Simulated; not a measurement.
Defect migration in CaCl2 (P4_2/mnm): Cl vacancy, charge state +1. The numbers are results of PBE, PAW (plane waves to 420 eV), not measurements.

Settings: 72 host sites, the relaxed PBE lattice, the Γ point alone, smearing 0.01 eV, spin-restricted, no image-charge correction. Static, classical nuclei. The charge state is imposed; whether it is stable for some Fermi level was not computed. Forms of the defect that were not tried may lie lower.

Barriers: single points on a 2×2×2 k-point mesh shifted by half a step at the bands' geometries.

The step: one Cl atom jumps into the vacancy from a nearby Cl site. Atoms about the jump, Cartesian Å from the middle of the jump, before and after:

| atom | x0 | y0 | z0 | x1 | y1 | z1 |
|---|---|---|---|---|---|---|
| Cl1 | 0.00 | 0.00 | 2.03 | 0.00 | 0.00 | -2.03 |
| Ca2 | -1.43 | -1.43 | 0.23 | -1.43 | -1.43 | -0.23 |
| Ca3 | 1.98 | 1.98 | 2.08 | 2.21 | 2.21 | 2.10 |
| Ca4 | 2.21 | 2.21 | -2.10 | 1.98 | 1.98 | -2.08 |
| Cl5 | 3.14 | 0.65 | -0.08 | 3.14 | 0.65 | 0.08 |
| Cl6 | 0.65 | 3.14 | -0.07 | 0.65 | 3.14 | 0.08 |

**Question.** Give the saddle-point geometry and the barrier.

**Answer.** 
| atom | x | y | z |
|---|---|---|---|
| Cl1 | 0.41 | 0.42 | 0.00 |
| Ca2 | -1.45 | -1.45 | 0.00 |
| Ca3 | 2.04 | 2.04 | 1.94 |
| Ca4 | 2.04 | 2.04 | -1.94 |
| Cl5 | 3.72 | 1.05 | 0.00 |
| Cl6 | 1.06 | 3.73 | 0.00 |
It lies 0.74 eV above the start and 0.74 eV above the end. The check of the saddle point's order was inconclusive, and it lies on a symmetry element of the cell, where a band can be held.
